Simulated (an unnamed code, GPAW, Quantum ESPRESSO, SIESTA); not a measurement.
**Code comparison for HfCo (P1, 2 atoms in the cell)**

Self-consistent single point.

```
CELL_PARAMETERS angstrom
      3.16315     0.00000     0.00000
      0.00000     3.16315     0.00000
      0.00000     0.00000     3.16315
ATOMIC_POSITIONS crystal
  Hf 0.01533 0.99063 0.01270
  Co 0.48467 0.50937 0.48730
```
Moments meant for the start (each program seeds them in its own way; μB, in the order of the atoms Hf Co): 0.0 3.0.

Shared settings, as the unnamed code writes them: kpoints.mp_grid.grid = 3 3 3; scf.occupations.method = gaussian; scf.occupations.width = 0.136 eV. Potentials and cutoffs stand in the table.

```
code                                                                                                                                 model  pressure (GPa)  largest force (eV/Å)  size of the net moment (μB/atom)       cutoff
----------------  ------------------------------------------------------------------------------------------------------------------------  --------------  --------------------  --------------------------------  -----------
Quantum ESPRESSO                                                                       LDA (PZ), GBRV 1.5 ultrasoft (LDA) pseudopotentials          -13.73                 0.452                              0.49        50 Ry
unnamed                                                                                                LDA (PW92), PAW files made with PBE          -13.41                 0.462                              0.50       420 eV
GPAW                                                                         LDA (Perdew-Wang 92), GPAW PAW datasets LDA (gpaw-data 1.0.1)          -13.08                 0.470                              0.50       850 eV
SIESTA            LDA PW92, numerical atomic orbitals DZP, PseudoDojo LDA standard norm-conserving potentials (rewritten from UPF to PSML)          -17.68                 0.345                              0.50  grid 400 Ry
```

On the unnamed code's run: spin-orbit coupling is off. CsCl-type HfCo is known as a non-magnetic metal, so the net moment of about 0.5 μB/atom, which all four programs give on this coarse 3 3 3 mesh, should not be read as a property of the compound.

The spread over the programs that give each value: pressure within 4.60 GPa; largest force within 0.125 eV/Å; size of the net moment within 0.01 μB/atom.

SIESTA uses small atom-centred bases, whose incompleteness enters pressures, forces and empty levels differently from a plane-wave cutoff. The unnamed code's pressure is given at a fixed set of plane waves, as the other plane-wave codes print theirs; with its correction for the finite basis it is -13.36 GPa. The same LDA comes in different parametrisations, which differ slightly. In the pressure, SIESTA (by 4.27) lies more than 1 GPa from the median of the plane-wave programs. In the force vectors, SIESTA (by 0.120) lies more than 0.08 eV/Å from the median of the plane-wave programs.

On the base mesh (6 6 6) the same programs gave: the unnamed code pressure -12.56 GPa; Quantum ESPRESSO pressure -12.96 GPa; GPAW pressure -12.30 GPa; SIESTA pressure -18.32 GPa.

The values differ from the base mesh's, so the mesh still matters here: the table compares the programs at equal settings.

The starting cell comes from a database of computed structures (which also holds hypothetical and non-ambient phases and stackings), without a prior relaxation at this level. Its atoms were displaced at random from the sites of space group no. 221.

Left out of this page: ABINIT (with a known weakness of the program).

Keys are those of the unnamed code.
